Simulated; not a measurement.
A self-consistent single point of BAs (R3m, 2 atoms in the cell) with the unnamed code.

Method of the run: PBE, PAW files (plane waves; the unnamed code).

```yaml
crystal:
  lattice:
    - [0.00000, 2.38283, 2.38283]
    - [2.38283, 0.00000, 2.38283]
    - [2.38283, 2.38283, 0.00000]
  atoms:
    - { symbol: B, position: [0.00606, 0.00606, 0.00606] }
    - { symbol: As, position: [0.25000, 0.25000, 0.25000] }
```

Reference input (self-consistent single point, DFT, PBE, plane waves, PAW files): basis.ecutwfc = 420 eV; kpoints.mp_grid.grid = 9 9 9; hamiltonian.xc = pbe; hamiltonian.pseudopotentials = {kind: paw} (the program's default PAW files); scf.occupations.method = fermi_dirac; scf.occupations.width = 0.02 eV. This run's input differs from it in these lines:

Unnamed-code input:
```diff
@@ -12,3 +12,3 @@
 kpoints:
-  mp_grid: { grid: [9, 9, 9] }
+  mp_grid: { grid: [15, 15, 15] }
 hamiltonian:
```

The program printed (abridged):

```
SCF iter   1: F=—  HF=-5012.732006 eV  |F-HF|=—  |Δ(HF+E_count)|=         —  Δρ=7.90e-2  dr2=2.19e0  ethr=3.10e-3  ⟨swp⟩=5.8  Hψ=25340  notcnv=0
all-band conjugate gradients solve this SCF's bands
preconditioner: auto → none
SCF iter   2: F=—  HF=-5012.112485 eV  |F-HF|=—  |Δ(HF+E_count)|=   6.20e-1  Δρ=2.59e-2  dr2=1.57e-1  ethr=3.10e-3  ⟨swp⟩=3.0  Hψ=10432  notcnv=0
   [... lines left out ...]
SCF iter   5: F=—  HF=-5012.080964 eV  |F-HF|=—  |Δ(HF+E_count)|=   8.00e-4  Δρ=1.03e-3  dr2=2.11e-4  ethr=2.52e-5  ⟨swp⟩=3.0  Hψ=8949  notcnv=0
SCF iter   6: F=—  HF=-5012.080978 eV  |F-HF|=—  |Δ(HF+E_count)|=   1.40e-5  Δρ=1.27e-4  dr2=3.03e-6  ethr=1.17e-6  ⟨swp⟩=3.0  Hψ=7765  notcnv=0
SCF iter   7: F=—  HF=-5012.080980 eV  |F-HF|=—  |Δ(HF+E_count)|=   1.38e-6  Δρ=7.94e-6  dr2=1.26e-8  ethr=5.56e-10  ⟨swp⟩=3.7  Hψ=20968  notcnv=0
SCF iter   8: F=-5012.080980 eV  HF=-5012.080980 eV  |F-HF|=1.82e-12  |Δ(HF+E_count)|=   2.22e-8  Δρ=4.95e-7  dr2=6.35e-11  ethr=6.98e-11  ⟨swp⟩=2.1  Hψ=14671  notcnv=0
SCF 1 converged in 8 iterations: F = -5012.080980 eV  dr2 = 6.35e-11
Free energy (F): -5012.080980 eV
Internal energy: -5012.080980 eV  (E = F + TS)
E sigma→0 (E₀):  -5012.080980 eV
Fermi energy:    11.484784 eV
--- Forces (eV/Å), atoms counted from 1 ---
  atom   1  B     -0.52602010    -0.52602010    -0.52602010
  atom   2  As     0.52601903     0.52601903     0.52601903
--- Stress (GPa, compression-positive) ---
        3.981710       1.441721       1.441721
        1.441721       3.981710       1.441721
        1.441721       1.441721       3.981710
  P = ⅓ Tr σ = 3.9817 GPa (39.817 kbar)
  The stress holds the Pulay correction. Without it, at fixed plane waves, as pw.x and ABINIT print it: P = 3.8983 GPa
```

The run converged in 8 iterations. Against the reference run the free energy stays essentially unchanged (within 1 meV/atom), the pressure stays at 3.98 GPa, the largest force stays at 0.911 eV/Å and the gap on the mesh goes from 0.999 to 0.955 eV.

The starting cell has typed, rounded lattice constants, without a prior relaxation at this level. Its lattice was rescaled by up to half a per cent. One atom was moved a little off its site on purpose. With a pressure of about 4 GPa the cell is away from its equilibrium volume at this level. The unnamed code's pressure includes its estimate of the finite-basis (Pulay) stress.
